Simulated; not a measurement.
Base system: Li$_{3}$Bi (space group Fm-3m, No. 225; a = 6.653 Å; a cell from a computed database, its experimental status unchecked).

Modification: an isotropic linear strain of +0.33 %, atoms relaxed at fixed cell.

Levels (PAW): PBEsol (420 eV, scalar-relativistic without spin-orbit coupling); r2SCAN (500 eV, without spin-orbit coupling).

The geometry is relaxed with PBEsol.

- PBEsol lowest conduction level above the VBM at special points = X 0.39 eV; Γ 1.03 eV; K 1.19 eV; U 1.19 eV
- PBEsol pressure = -0.29 GPa
- PBEsol electron mass = 0.72 mₑ along k, 0.27 mₑ across (at X)
- PBEsol smallest direct gap = 1.04 eV

Task: Predict the lowest conduction level above the VBM at special points, pressure, electron mass and smallest direct gap from r2SCAN.

Result: The lowest conduction level above the VBM at special points goes from X 0.39 eV; Γ 1.03 eV; K 1.19 eV; U 1.19 eV to X 0.77 eV; Γ 1.62 eV; K 1.61 eV; U 1.61 eV; the pressure rises by 0.66 GPa, from -0.29 GPa to 0.37 GPa; the electron mass changes from 0.72 mₑ along k, 0.27 mₑ across (at X) to 0.68 mₑ along k, 0.26 mₑ across (at X); the smallest direct gap goes up by 0.585 eV (1.04 eV → 1.63 eV).

Single points use the geometry relaxed with PBEsol. Their cutoffs differ, which shifts pressures a little. Spin-orbit coupling, missing from the scalar runs, can matter with Bi. Masses are band curvatures over ±0.01 Å⁻¹ around the edge. Along k means along the line from Γ to the band edge. No phonon test of stability was made.
